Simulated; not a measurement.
## Pressure series in BeSe

Base system: BeSe in the zinc blende structure (space group F-43m, No. 216; a = 5.178 Å).

Cell and atoms are relaxed at each pressure.

The values are results of plane-wave PAW DFT at the PBE level (unnamed code 420 eV), no SOC, earlier PAW set, not measurements.

```json
[
 {"case": "base", "volume per atom": "17.35 Å³", "electron mass": "0.90 mₑ along k, 0.27 mₑ across (at X)"},
 {"case": "pressure −2 GPa", "volume per atom": "17.84 Å³", "electron mass": "0.91 mₑ along k, 0.28 mₑ across (at X)"},
 {"case": "pressure −1 GPa", "volume per atom": "17.59 Å³", "electron mass": "0.90 mₑ along k, 0.27 mₑ across (at X)"},
 {"case": "pressure 0.9 GPa", "volume per atom": "17.15 Å³", "electron mass": "0.89 mₑ along k, 0.27 mₑ across (at X)"},
 {"case": "pressure 2.1 GPa", "volume per atom": "16.90 Å³", "electron mass": "0.88 mₑ along k, 0.27 mₑ across (at X)"},
 {"case": "pressure 4.5 GPa", "volume per atom": "16.44 Å³", "electron mass": "0.86 mₑ along k, 0.26 mₑ across (at X)"},
 {"case": "pressure 9 GPa", "volume per atom": "15.71 Å³"},
 {"case": "pressure 15 GPa", "volume per atom": "14.94 Å³", "electron mass": "0.82 mₑ along k, 0.25 mₑ across (at X)"},
 {"case": "pressure 22.5 GPa", "volume per atom": "14.17 Å³", "electron mass": "0.80 mₑ along k, 0.24 mₑ across (at X)"},
 {"case": "pressure 30 GPa", "volume per atom": "?", "electron mass": "?"}
]
```

Problem. Fill in the withheld entries from the trend.

Solution. 
- pressure 30 GPa, volume per atom: 13.54 Å³
- pressure 30 GPa, electron mass: 0.79 mₑ along k, 0.23 mₑ across (at X)

The levels and masses belong to the bands next to the band gap. Load acts through the strain it causes; cell and atoms are relaxed under it. Masses are band curvatures over ±0.01 Å⁻¹ around the edge. Along k means along the line from Γ to the band edge. Whether these cells are dynamically stable was not tested. Competing high-pressure phases were not computed.
